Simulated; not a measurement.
An input (r2SCAN, spin-orbit coupling left out, earlier PAW set):

Input:
```yaml
crystal:
  lattice:
    - [2.8699296697, 1.6569546673, 2.3560754775]
    - [-2.8699296697, 1.6569546673, 2.3560754775]
    - [0, -3.3139093347, 2.3560754775]
  atoms:
    - { symbol: Ba, position: [0.0012683625, 0.0012683625, 0.0012683625] }
    - { symbol: Ti, position: [0.5146892038, 0.5146892038, 0.5146892038] }
    - { symbol: O, position: [0.4882202614, 0.9786919109, 0.4882202614] }
    - { symbol: O, position: [0.4882202614, 0.4882202614, 0.9786919109] }
    - { symbol: O, position: [0.9786919109, 0.4882202614, 0.4882202614] }
basis: { ecutwfc: 500, ecutrho_ratio: 4, xc_grid: 4, fft_grid_basis: typed }
kpoints: { mp_grid: { grid: [8, 8, 8] } }
hamiltonian:
  xc: r2scan
  dispersion: none
  pseudopotentials: { paw: { folder: ./paw }, kind: paw }
scf: { occupations: { method: fermi_dirac, width: 0.05 }, convergence: { dr2_threshold: 0.0000000005 } }
relax: { f_tol: 0.005, max_steps: 50 }
output: { forces: true, stress: true }
checkpoint: { write: state.ck, write_every: 1000 }
```

Question: Which symmetry and how many k-points will the program report, and about how many plane waves at Γ?

Answer: Space group R3m (ITA 160) with 6 operations, k-points 65 of 512, and 1743 plane waves at Γ.

Question: And the final pressure?

Answer: -3.27 GPa (compression positive).

The cells carry an imposed strain or load. No phonon test of stability was made. All final runs are without spin polarisation. The cell was made from BaTiO₃ (space group R3m, No. 160) by this change: isotropic strain +1.05 %. This is not the structure that BaTiO3 has at room temperature and ambient pressure.
